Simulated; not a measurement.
The starting structures come from a database of crystals and need not be the phases stable at ambient conditions.

 Where the default PAW files enter, the runs use the earlier of the program's two default sets.

Data:

```
SnZnP2
1.0
    4.00390     0.00000     0.00000
    0.00000     4.00390     0.00000
    0.00000     0.00000     5.62318
Zn Sn P
1 1 2
Direct
  0.00000   0.00000   0.00000
  0.50000   0.50000   0.50000
  0.00000   0.50000   0.22706
  0.50000   0.00000   0.77294
```

Space group of this cell: P-4m2. The cell is taken as given.

These are r2SCAN (plane waves, PAW) values and carry that method's errors.

The current runs along the normal of the first two printed vectors; no spin-orbit coupling. Scaled by the factor s: all lengths (ions clamped). Meshes 8×8×6 and 8×8 across the current in all rows.

```tsv
s	mean pressure (GPa)	slowest mid-gap decay constant κ (1/Å)
0.98	5.5	0.101
1.00	0.2	0.082
1.02	-3.8	?
```

Problem. Take the slope of the slowest mid-gap decay constant κ against ln s from the two given rows, extrapolate to s = 1.02, and say what the run there gives.

Solution. Slope = (0.101 − 0.082) / ln 0.98 = -0.940 1/Å. The line gives 0.082 + (-0.940) × ln 1.02 = 0.063 1/Å. The run gives 0.061 1/Å, 0.002 1/Å under the line, 13 % of the predicted step.
